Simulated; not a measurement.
Pressure series in NbN

Start from NbN in the rock salt structure (space group Fm-3m, No. 225; a = 4.4113 Å).

Cell and atoms are relaxed at each pressure.

The values are results of r2SCAN, PAW, 500 eV (scalar-relativistic without spin-orbit coupling), not measurements.

Notes on the quantities. enthalpy: H = E + PV relative to the base's energy.

```json
[
 {"variant": "base", "volume per atom": "10.73 Å³", "enthalpy": "–"},
 {"variant": "pressure −2 GPa", "volume per atom": "10.80 Å³", "enthalpy": "-0.13 eV/atom"},
 {"variant": "pressure −1 GPa", "volume per atom": "(withheld)", "enthalpy": "-0.07 eV/atom"},
 {"variant": "pressure 1.8 GPa", "volume per atom": "10.67 Å³", "enthalpy": "+0.12 eV/atom"},
 {"variant": "pressure 4.2 GPa", "volume per atom": "(withheld)", "enthalpy": "+0.28 eV/atom"},
 {"variant": "pressure 9 GPa", "volume per atom": "(withheld)", "enthalpy": "+0.59 eV/atom"},
 {"variant": "pressure 18 GPa", "volume per atom": "10.21 Å³", "enthalpy": "+1.17 eV/atom"},
 {"variant": "pressure 30 GPa", "volume per atom": "(withheld)", "enthalpy": "+1.93 eV/atom"},
 {"variant": "pressure 45 GPa", "volume per atom": "9.61 Å³", "enthalpy": "+2.84 eV/atom"},
 {"variant": "pressure 60 GPa", "volume per atom": "9.35 Å³", "enthalpy": "+3.73 eV/atom"}
]
```

**Question.** Some entries are withheld; estimate them.

**Answer.** 
- pressure −1 GPa, volume per atom: 10.76 Å³
- pressure 4.2 GPa, volume per atom: 10.60 Å³
- pressure 9 GPa, volume per atom: 10.45 Å³
- pressure 30 GPa, volume per atom: 9.92 Å³

Load acts through the strain it causes; cell and atoms are relaxed under it. Whether these cells are dynamically stable was not tested. No other phases were tried under pressure. All final runs are without spin polarisation.
